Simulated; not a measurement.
## A computed series for BP: response to strain

The reference is BP in the zinc blende structure (space group F-43m, No. 216; a = 4.548 Å). Axes: x, y, z lie along the cube axes.

Strains are applied to the cell and any free atomic positions relax; under biaxial strain the out-of-plane vector relaxes too.

Method: plane-wave PAW DFT at the PBE level (unnamed code 420 eV), without spin-orbit coupling.

```csv
variant,out-of-plane strain,band gap,smallest direct gap
base,–,1.25 eV,3.39 eV
"biaxial strain −3.00 %, plane normal [001], relaxed out of plane",+1.30 %,0.85 eV,3.25 eV
"biaxial strain −2.00 %, plane normal [001], relaxed out of plane",+0.87 %,0.98 eV,3.29 eV
"biaxial strain −1.50 %, plane normal [001], relaxed out of plane",+0.65 %,1.05 eV,3.32 eV
"biaxial strain −1.00 %, plane normal [001], relaxed out of plane",+0.43 %,1.12 eV,3.34 eV
"biaxial strain +0.50 %, plane normal [001], relaxed out of plane",-0.21 %,1.15 eV,3.31 eV
"biaxial strain +1.00 %, plane normal [001], relaxed out of plane",-0.43 %,1.06 eV,3.23 eV
"biaxial strain +1.50 %, plane normal [001], relaxed out of plane",-0.65 %,0.97 eV,3.15 eV
"biaxial strain +2.50 %, plane normal [001], relaxed out of plane",-1.08 %,0.79 eV,2.99 eV
"biaxial strain +3.00 %, plane normal [001], relaxed out of plane",___,___,___
```

Question: Fill in the withheld entries from the trend.

Answer: 
- biaxial strain +3.00 %, plane normal [001], relaxed out of plane, out-of-plane strain: -1.29 %
- biaxial strain +3.00 %, plane normal [001], relaxed out of plane, band gap: 0.70 eV
- biaxial strain +3.00 %, plane normal [001], relaxed out of plane, smallest direct gap: 2.92 eV

Whether these cells are dynamically stable was not tested.
